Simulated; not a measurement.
Pressure series in hypothetical wurtzite BeS

Start from BeS in the wurtzite structure (space group P6_3mc, No. 186; a = 3.4393 Å, c = 5.6672 Å; a hypothetical phase, not in the database extracts checked).

Cell and atoms are relaxed at each pressure.

Level of theory: PBE, PAW, 420 eV (scalar-relativistic without spin-orbit coupling).

Notes on the quantities. enthalpy: H = E + PV relative to the base's energy.

```tsv
change	enthalpy	smallest direct gap	electron mass
base	–	5.08 eV	0.30 mₑ along c, 0.51 mₑ across (at K)
pressure −2 GPa	-0.18 eV/atom	[?]	0.31 mₑ along c, 0.54 mₑ across (at K)
pressure −1 GPa	-0.09 eV/atom	[?]	0.31 mₑ along c, 0.53 mₑ across (at K)
pressure 0.3 GPa	+0.03 eV/atom	5.09 eV	0.31 mₑ along c, 0.54 mₑ across (at K)
pressure 0.7 GPa	+0.06 eV/atom	5.10 eV	0.31 mₑ along c, 0.53 mₑ across (at K)
pressure 1.5 GPa	+0.13 eV/atom	[?]	0.31 mₑ along c, 0.52 mₑ across (at K)
pressure 3 GPa	+0.27 eV/atom	5.15 eV	0.31 mₑ along c, 0.54 mₑ across (at K)
pressure 5 GPa	+0.44 eV/atom	5.15 eV	0.30 mₑ along c, 0.51 mₑ across (at K)
pressure 7.5 GPa	+0.65 eV/atom	5.15 eV	0.30 mₑ along c, 0.51 mₑ across (at K)
pressure 10 GPa	+0.86 eV/atom	5.15 eV	0.29 mₑ along c, 0.50 mₑ across (at K)
```

Problem. What belongs in the blanks?

Solution. 
- pressure −2 GPa, smallest direct gap: 5.01 eV
- pressure −1 GPa, smallest direct gap: 5.04 eV
- pressure 1.5 GPa, smallest direct gap: 5.13 eV

Load acts through the strain it causes; cell and atoms are relaxed under it. Effective masses come from finite differences of ±0.01 Å⁻¹; their uneven changes from row to row (0.51 to 0.54 mₑ across c) are numerical scatter, not an effect of pressure. No phonon test of stability was made. No other phases were tried under pressure.
